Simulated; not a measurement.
Worked example: self-consistent single point of a sheet of ZrS2 (3 atoms in the cell) in the unnamed code.

Computed with PBE (plane waves, PAW; the unnamed code).

The change in words: atoms moved at random. Reference geometry:
```yaml
crystal:
  lattice:
    - [3.62137, 0.00000, 0.00000]
    - [-1.81068, 3.13620, 0.00000]
    - [0.00000, 0.00000, 16.94733]
  atoms:
    - { symbol: Zr, position: [0.00000, 0.00000, 0.50000] }
    - { symbol: S, position: [0.33333, 0.66667, 0.58696] }
    - { symbol: S, position: [0.66667, 0.33333, 0.41304] }
```

Reference input (self-consistent single point, DFT, PBE, plane waves, default PAW files): kpoints.mp_grid.grid = 6 6 1; hamiltonian.xc = pbe; hamiltonian.pseudopotentials = {kind: paw} (the program's default PAW files); scf.occupations.method = gaussian; scf.occupations.width = 0.05 eV. This run's input differs from it in these lines:

Unnamed-code input:
```diff
@@ -6,5 +6,5 @@
   atoms:
-    - { symbol: Zr, position_ang: [0.000000, 0.000000, 8.473666] }
-    - { symbol: S, position_ang: [-0.000002, 2.090798, 9.947338] }
-    - { symbol: S, position_ang: [1.810684, 1.045398, 6.999994] }
+    - { symbol: Zr, position_ang: [-0.001181, 0.001995, 8.474801] }
+    - { symbol: S, position_ang: [-0.025587, 2.068964, 9.946525] }
+    - { symbol: S, position_ang: [1.837450, 1.065237, 6.999672] }
 kpoints:
```

Output (repeated stretches shortened):

```
SCF iter   1: F=—  HF=-5992.603435 eV  |F-HF|=—  |Δ(HF+E_count)|=         —  Δρ=7.66e-4  dr2=2.57e-3  ethr=1.77e-3  ⟨swp⟩=7.2  Hψ=2028  notcnv=0
all-band conjugate gradients solve this SCF's bands
preconditioner: auto → none
SCF iter   2: F=—  HF=-5992.605209 eV  |F-HF|=—  |Δ(HF+E_count)|=   1.77e-3  Δρ=7.31e-4  dr2=3.51e-3  ethr=1.07e-5  ⟨swp⟩=2.8  Hψ=771  notcnv=0
   [... lines left out ...]
SCF iter   5: F=—  HF=-5992.605280 eV  |F-HF|=—  |Δ(HF+E_count)|=   1.58e-4  Δρ=1.18e-4  dr2=1.92e-4  ethr=2.77e-7  ⟨swp⟩=3.0  Hψ=564  notcnv=0
SCF iter   6: F=—  HF=-5992.605302 eV  |F-HF|=—  |Δ(HF+E_count)|=   2.21e-5  Δρ=2.69e-5  dr2=2.72e-6  ethr=2.77e-7  ⟨swp⟩=2.0  Hψ=414  notcnv=0
SCF iter   7: F=—  HF=-5992.605308 eV  |F-HF|=—  |Δ(HF+E_count)|=   6.01e-6  Δρ=5.38e-6  dr2=1.75e-7  ethr=1.13e-8  ⟨swp⟩=2.8  Hψ=593  notcnv=0
SCF iter   8: F=-5992.605308 eV  HF=-5992.605308 eV  |F-HF|=3.10e-9  |Δ(HF+E_count)|=   3.15e-8  Δρ=1.78e-6  dr2=1.87e-8  ethr=4.17e-10  ⟨swp⟩=7.2  Hψ=1550  notcnv=0
SCF 1 converged in 8 iterations: F = -5992.605308 eV  dr2 = 1.87e-8
Free energy (F): -5992.605308 eV
Internal energy: -5992.605308 eV  (E = F + TS)
E sigma→0 (E₀):  -5992.605308 eV
Fermi energy:    -1.143743 eV
--- Forces (eV/Å), atoms counted from 1 ---
  atom   1  Zr     0.00419783    -0.01139197    -0.02870004
  atom   2  S      0.17583797     0.15167533     0.06627132
  atom   3  S     -0.18003604    -0.14028356    -0.03756839
--- Stress (GPa, compression-positive) ---
        0.999025      -0.153499       0.436476
       -0.153499       1.246811       0.358063
        0.436476       0.358063       0.127302
  P = ⅓ Tr σ = 0.7910 GPa (7.910 kbar)
  The stress holds the Pulay correction. Without it, at fixed plane waves, as pw.x and ABINIT print it: P = 0.7852 GPa
```

The run converged in 8 iterations. Against the reference run the free energy goes up by 2.6 meV/atom, the largest force goes from 0.037 to 0.241 eV/Å and the gap on the mesh goes from 0.998 to 0.957 eV.

The starting cell was generated: these elements placed on a structure prototype, without a prior relaxation; it need not be a known phase or ordering of this composition. Its lattice was rescaled in the plane by a random factor within 2.5 % of one. For this run, on top of that: atoms moved at random.
